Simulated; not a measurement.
A bare Ni wire along [110], 7 atoms a period, relaxed period 2.392 Å, atoms relaxed at each strain.

```csv
strain,energy (meV a period),axial force (nN)
-0.015,+18.4,-1.71
+0.015,+16.6,+1.44
```

These are PBE (plane waves to 420 eV, PAW) values and carry that method's errors. Mesh 1×1×26. Collinear spin, started with parallel moments, and moments remain. Periodic along z alone, with about 11 Å of vacuum beside it. An idealised model, cut from the bulk lattice. Only distortions within the start's symmetry and period were free. No Hubbard term is applied. Fermi–Dirac width 0.05 eV. Buckling under compression is shut out by symmetry and the short period. Energies are free energies at a Fermi–Dirac width of 0.05 eV, from the unstrained cell.

Largest distance between nuclei across the axis 4.8 Å.

### Question
Work out the axial stiffness dF/dε in two ways, and what it means for a modulus.

### Answer
From the forces: (+1.44 − (-1.71))/0.030 = 105 nN. From the energies: (E₊ + E₋)/(ε² c) = 0.0350 eV/(0.015² × 2.392 Å) = 65.0 eV/Å = 104 nN. The two agree to within 1 %. A modulus needs an area, which is a convention at this size: a disc as wide as the nuclei (4.8 Å) gives 580 GPa, one 2.5 Å wider 251 GPa.
